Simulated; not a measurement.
```xyz
16
Lattice="0.0144 6.3657 6.4187 6.3657 0.0144 6.4187 6.3801 6.3801 0.0000" Properties=species:S:1:pos:R:3 pbc="T T T"
Cd     0.0377     0.0377    -0.0016
Cd     3.1523     3.1523    -0.0016
Be     3.1829     0.0072     3.2211
Cd     6.3729     3.1972     3.2563
Be     0.0072     3.1829     3.2211
Cd     3.1972     6.3729     3.2563
Cd     3.2278     3.2278     6.4172
Cd     6.3424     6.3424     6.4172
Te     1.5950     1.5950     1.8553
Te     4.7851     4.7851     1.5941
Te     4.6281     1.4524     4.6663
Te     8.1177     4.9421     4.6663
Te     1.4524     4.6281     4.6663
Te     4.9421     8.1177     4.6663
Te     4.7851     4.7851     8.2741
Te     7.9751     7.9751     8.0128
```

The mixing enthalpy is taken against the end members in the zinc blende type, relaxed in the same cell and mesh.

Calculation: PBE (plane waves to 420 eV, PAW). Scalar-relativistic, without spin–orbit coupling; with elements this heavy it can move edges by tenths of an eV. Its k-point mesh 4×4×4, Fermi–Dirac width 0.01 eV.

Problem. Give the composition and order of this alloy cell, and its volume, bond lengths, mixing enthalpy and gap.

Solution. A 16-atom cell of (Cd,Be)Te started in the zinc blende structure, site fractions Cd 0.750, Be 0.250, short-range order -0.11 among the nearest mixed sites (0 is random, a negative value favours unlike neighbours), space group Amm2 at the end, an ordered arrangement that its symmetry holds.
* **volume per atom**: 32.51 Å³
* **Cd–Te bonds (within 1.22 times the sum of covalent radii)**: 2.840 Å on average, from 2.794 to 2.881 (24)
* **Be–Te bonds (within 1.22 times the sum of covalent radii)**: 2.566 Å on average, from 2.503 to 2.628 (8)
* **mixing enthalpy per site of the mixed sublattice**: 117 meV
* **departure of the mean lattice parameter from Vegard's line**: under 0.15 %, inside the noise of the relaxations
* **PBE gap over the mesh and listed points off it**: 0.90 eV
